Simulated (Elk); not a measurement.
A self-consistent single point of AlAs (F-43m, 2 atoms in the cell) with Elk.

Level of theory: PBEsol, all-electron FP-LAPW, Elk's shipped species files, APW+lo basis with extra local orbitals (Elk).

```
AlAs
1.0
    0.00000     2.78767     2.78767
    2.78767     0.00000     2.78767
    2.78767     2.78767     0.00000
Al As
1 1
Direct
  0.00000   0.00000   0.00000
  0.75000   0.75000   0.75000
```

Reference input (self-consistent single point, DFT, PBEsol, all-electron FP-LAPW, Elk's shipped species files, APW+lo basis with extra local orbitals): xctype = 22; rgkmax = 7.5; stype = 0; swidth = 0.0001 Ha; ngridk = 6 6 6; vkloff = 0.5 0.5 0.5; gmaxvr = 14 1/bohr; nxlo = 2; lorbcnd = true; rmtscf = 0.93; lmaxi = 3; maxscl = 100. This run's input differs from it in these lines:

```diff
@@ -7,3 +7,3 @@
 rgkmax
-  7.5
+  4.74
```

Output (repeated stretches shortened):

```
│ Self-consistent loop started │
│ Loop number : 1 │
 total energy                :     -2507.23431682
│ Loop number : 2 │
 total energy                :     -2507.15467977
RMS change in Kohn-Sham potential (target) :   0.4826694530     (  0.1000000000E-05)
Absolute change in total energy (target)   :   0.7963705186E-01 (  0.1000000000E-03)
│ Loop number : 3 │
 total energy                :     -2505.62732356
RMS change in Kohn-Sham potential (target) :   0.3457537620     (  0.1000000000E-05)
Absolute change in total energy (target)   :    1.547265474     (  0.1000000000E-03)
│ Loop number : 4 │
   [... lines left out ...]
Absolute change in total energy (target)   :   0.3906915022E-03 (  0.1000000000E-03)
│ Loop number : 13 │
 total energy                :     -2501.89250089
RMS change in Kohn-Sham potential (target) :   0.2105935869E-06 (  0.1000000000E-05)
Absolute change in total energy (target)   :   0.1242344119E-03 (  0.1000000000E-03)
│ Loop number : 14 │
 total energy                :     -2501.89249318
RMS change in Kohn-Sham potential (target) :   0.5828740605E-07 (  0.1000000000E-05)
Absolute change in total energy (target)   :   0.3876504070E-04 (  0.1000000000E-03)
Convergence targets achieved

│ Loop number : 15 │

Energies :
 Fermi                       :     0.165644173646
 total energy                :     -2501.89249469

Density of states at Fermi energy :   0.8503670987E-05
 (states/Hartree/unit cell)

Estimated indirect band gap :   0.6038890472E-01
 from k-point      1 to k-point     40
Estimated direct band gap   :   0.1075174985
 at k-point      1

Charges :
 core                        :    22.00000000
 valence                     :    24.00000000
 interstitial                :    3.859453695
 muffin-tins (core leakage)
  species :    1 (Al)
   atom    1                 :    10.97610915     (  0.1094069346E-02)
  species :    2 (As)
   atom    1                 :    31.16443715     (  0.4122032248E-03)
 total in muffin-tins        :    42.14054631
 total calculated charge     :    45.98387533
 total charge                :    46.00000000
 error                       :   0.1612467256E-01

│ Self-consistent loop stopped │
```

The run converged in 15 iterations. The count includes the last loop, which Elk runs after its targets are met. Against the reference run the total energy rises by 859 meV/atom and the gap on the mesh goes from 1.591 to 1.643 eV.

The starting cell comes from a database of computed structures (which also holds hypothetical and non-ambient phases and stackings), without a prior relaxation at this level. Its lattice was rescaled by a random factor within 2.5 % of one. Values depend on the basis (sphere radii, cutoffs, local orbitals), which need not be converged. The shifted mesh does not hold Γ, so a gap read on it misses any band edge there.
